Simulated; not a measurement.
For VN in space group P-6m2 (No. 187) at 575 K, quasi-harmonic approximation with PBEsol gives a volume expansion coefficient α_V = 19.86 × 10⁻⁶ K⁻¹, an isothermal bulk modulus B_T = 338.2 GPa, a molar volume V_m = 10.185 cm³/mol and C_V = 44.60 J/(mol K). The cell is a database entry relaxed within its symmetry; it need not be the phase found at ambient conditions.

Work out the Grüneisen parameter, C_P and the adiabatic bulk modulus.

γ = α_V B_T V_m / C_V = 1.53. C_P − C_V = α_V² B_T V_m T = 0.78 J/(mol K), so C_P = 45.39 J/(mol K). B_S = B_T C_P/C_V = B_T (1 + α_V γ T) = 344.1 GPa.
